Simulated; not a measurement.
Start from BaS in the rock salt structure (space group Fm-3m, No. 225; a = 6.429 Å). Axes: x, y, z lie along the cube axes.

Level of theory: PBE (PAW, no spin-orbit coupling).

Now apply this change: uniaxial strain ε_zz = −1.00 %, all other strain components held at zero, atoms relaxed at fixed cell.

Question: Predict the stress tensor and what it implies for the stiffness.

Answer: Stress of the strained cell less that of the base (GPa, compression positive):
```
   0.18    0.00    0.00
   0.00    0.18    0.00
   0.00    0.00    0.96
```

Then −Δσ_ii/ε with ε = -0.0100 gives relaxed-ion elastic constants: C33 ≈ 96 GPa.

Whether these cells are dynamically stable was not tested.
